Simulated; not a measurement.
Band offset of AlP/AlAs (0001) on AlP by the potential line-up, from a (0001) superlattice of 6 layers of AlP and 6 of AlAs (both in the wurtzite type), in-plane lattice that of AlP; the cell holds Al12P6As6 (AlP and AlAs held in this type, which need not be the stable form). Offsets are the edge of AlAs less that of AlP.

Methods: PBE (plane waves to 420 eV, PAW); HSE06 (plane waves to 420 eV, PAW). Geometries and values that name no level are of the first. No spin–orbit coupling; PBE gaps are too small against experiment. Its k-point mesh 9×9×1, Fermi–Dirac width 0.01 eV. HSE06 ran on meshes of its own (6×6×3); its edges and gaps are taken over the mesh and over extra points off it, mostly where PBE has its edges.

```tsv
quantity (eV)	AlP	AlAs
valence edge over the bulk's mean potential (HSE06)	2.301	1.254
conduction edge over the same (HSE06)	4.981	3.283
```

In the superlattice the mean electrostatic potential energy in AlAs lies +1.772 eV against that in AlP (PBE).

Q: Work out the offsets and the type of alignment.

A: Valence: 1.254 − (2.301) + (+1.772) = +0.72 eV. Conduction: 3.283 − (4.981) + (+1.772) = +0.07 eV. By these signs the junction is type II (staggered), but the conduction offset is too near zero to settle the type: the line-up is PBE's and the HSE06 edges are sampled sparsely, and a slightly negative value would make it type I.
